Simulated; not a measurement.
Starting structure for H on the 1x1 (111) surface of fcc Al, one in a 2x2 cell, started at the site 'top Al'.

```
CELL_PARAMETERS angstrom
      5.71619     0.00000     0.00000
     -2.85810     4.95037     0.00000
      0.00000     0.00000    26.50000
ATOMIC_POSITIONS crystal
  Al 0.16667 0.33333 0.36842
  Al 0.16667 0.83333 0.36842
  Al 0.66667 0.33333 0.36842
  Al 0.66667 0.83333 0.36842
  Al 0.33333 0.16667 0.45674
  Al 0.33333 0.66667 0.45674
  Al 0.83333 0.16667 0.45674
  Al 0.83333 0.66667 0.45674
  Al 0.00000 0.00000 0.54326
  Al 0.00000 0.50000 0.54326
  Al 0.50000 0.00000 0.54326
  Al 0.50000 0.50000 0.54326
  Al 0.16667 0.33333 0.63158
  Al 0.16667 0.83333 0.63158
  Al 0.66667 0.33333 0.63158
  Al 0.66667 0.83333 0.63158
  H  0.16667 0.33333 0.69045
```

All values below come from PBE (plane waves to 420 eV, PAW).

Set-up: 17 atoms, 7.0 Å thick at the start under the adsorbate (thin: gaps and levels are the slab's own); mesh 6x6x1; 0.1 eV smearing; dipole correction on; 8 atoms held, the rest relaxed; held to the start's symmetry, so lower structures may exist; no spin, no spin-orbit, no U, no dispersion correction. Held atoms (counted from 1): 1, 2, 3, 4, 5, 6, 7, 8.

Problem. Which atoms move most when this structure relaxes, how far, and what energy is gained?

Solution. the energy falls by 0.14 eV. At the end it is bonded to Al. In PBE it is, or lies within 0.03 eV of, the lowest of the starts that converged. Moves over a fifth of the largest (Å, atoms counted from 1):

```csv
atom,Δx,Δy,Δz
H17,0.00,0.00,0.39
Al13,0.00,0.00,0.33
```

Path of the relaxation:

```json
[
 {"step": "1", "E − E_final (eV)": "0.139", "largest force component (eV/Å)": "0.873"},
 {"step": "2", "E − E_final (eV)": "0.027", "largest force component (eV/Å)": "0.255"},
 {"step": "3", "E − E_final (eV)": "0.001", "largest force component (eV/Å)": "0.059"},
 {"step": "5", "E − E_final (eV)": "0.001", "largest force component (eV/Å)": "0.059"},
 {"step": "7", "E − E_final (eV)": "0.000", "largest force component (eV/Å)": "0.003"}
]
```
